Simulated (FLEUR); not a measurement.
FLEUR run on SiOs (P2_13, 8 atoms in the cell): self-consistent single point.

Computed with PBEsol, all-electron FLAPW (FLEUR), scalar-relativistic valence run with FLEUR.

```
CELL_PARAMETERS angstrom
      4.76599     0.00000     0.00000
      0.00000     4.76599     0.00000
      0.00000     0.00000     4.76599
ATOMIC_POSITIONS crystal
  Si 0.16476 0.33524 0.66476
  Si 0.33524 0.66476 0.16476
  Si 0.66476 0.16476 0.33524
  Si 0.83524 0.83524 0.83524
  Os 0.87717 0.62283 0.37717
  Os 0.62283 0.37717 0.87717
  Os 0.37717 0.87717 0.62283
  Os 0.12283 0.12283 0.12283
```

Reference input (self-consistent single point, DFT, LDA (Perdew-Zunger), all-electron FLAPW (FLEUR), scalar-relativistic valence): Kmax = 4 1/bohr; GmaxXC = 16 1/bohr; xcFunctional = pz; jspins = 1; l_soc = F; mode = hist; fermiSmearingEnergy = 0.0001 Htr; mesh (inpgen div1-3) = 6 6 6; inpgen gamma flag = true; Gmax = 16 1/bohr; numbands = 0; maxIterBroyd = 15. This run's input differs from it in these lines:

```diff
@@ -20,3 +20,3 @@
 &comp jspins=1 /
-&exco xctyp='pz' /
+&exco xctyp='PBEs' /
 &kpt div1=6 div2=6 div3=6 gamma=t /
@@ -33,3 +33,3 @@
       <coreElectrons ctail="T" frcor="F" kcrel="0" coretail_lmax="0"/>
-      <xcFunctional name="pz" relativisticCorrections="F"/>
+      <xcFunctional name="PBEs" relativisticCorrections="F"/>
       <magnetism jspins="1"/>
```

Log, with long lists cut:

```
 Iteration:     1   Distance:      13.71657684 me/bohr^3
 Iteration:     2   Distance:      12.74795903 me/bohr^3
 Iteration:     3   Distance:       5.00687207 me/bohr^3
 Iteration:     4   Distance:       1.59979816 me/bohr^3
 Iteration:     5   Distance:       1.41776573 me/bohr^3
   [... 7 lines left out ...]
 Iteration:    13   Distance:       0.00025204 me/bohr^3
 Iteration:    14   Distance:       0.00006408 me/bohr^3
 Iteration:    15   Distance:       0.00001046 me/bohr^3
 Iteration:    16   Distance:       0.00000969 me/bohr^3
 Reset of history
 Run finished successfully
 Stop message:
   Structural relaxation: new displacements generated

[file out, last iteration]
             iter=     17
[...]
          total density-effective poten   -1.2256634365E+05
          total charge density-energy d   -1.4266265642E+03
 Updated energy parameters for spin:           1
[...]
 fermi energy and band-weighting factors:

[...]
FERMIE:
          first approx. to ef    (T=0)  :   0.545194 htr   (energy of the highest occ. eigenvalue)
          number of occ. states  (T=0)  :        864
          first approx. to seigv (T=0)  :  -9.204233 htr
          sum of weights of occ. states :  36.000000
          sum of semicore charge        :   0.000000 e
FERHIS:  Fermi-Energy by histogram:
          bandgap                     :   0.019529 htr
   [... lines left out ...]
          charge neutrality (T=0)     :   0.000000    (zero if the highest occ. eigenvalue is "entirely" occupied)
 Direct bandgap for spin            1 :    2.0072812491078063E-002  Htr
 ---->    free energy=                    -70266.3590187506 htr
   [... lines left out ...]
      extrapolation for T->0
 ---->    total electron energy=          -70266.3590187506 htr
 ***** TOTAL FORCES ON ATOMS *****
 TOTAL FORCE FOR ATOM TYPE=  1  X=  1.484   Y=  3.019   Z= -3.019
                       FX_TOT=-0.000884 FY_TOT= 0.000884 FZ_TOT=-0.000884
 TOTAL FORCE FOR ATOM TYPE=  2  X= -1.106   Y= -3.397   Z=  3.397
                       FX_TOT=-0.001544 FY_TOT= 0.001544 FZ_TOT=-0.001544
```

The run converged in 16 iterations. FLEUR gives forces in its relaxation mode, with a further iteration, so its stop message speaks of a relaxation. Against the reference run the largest force goes from 0.039 to 0.138 eV/Å and the gap on the mesh goes from 0.509 to 0.531 eV.

The starting cell comes from a database of computed structures (which also holds hypothetical and non-ambient phases and stackings), without a prior relaxation at this level. Spin-orbit coupling is off. Values depend on the basis (sphere radii, cutoffs, local orbitals), which need not be converged. In both runs about 0.02 electrons leak out of a core that is kept out of the valence, which can distort the forces, so their change shouldn't be read as the functional's effect alone.

Cost on one core of a shared machine: roughly 4 min.
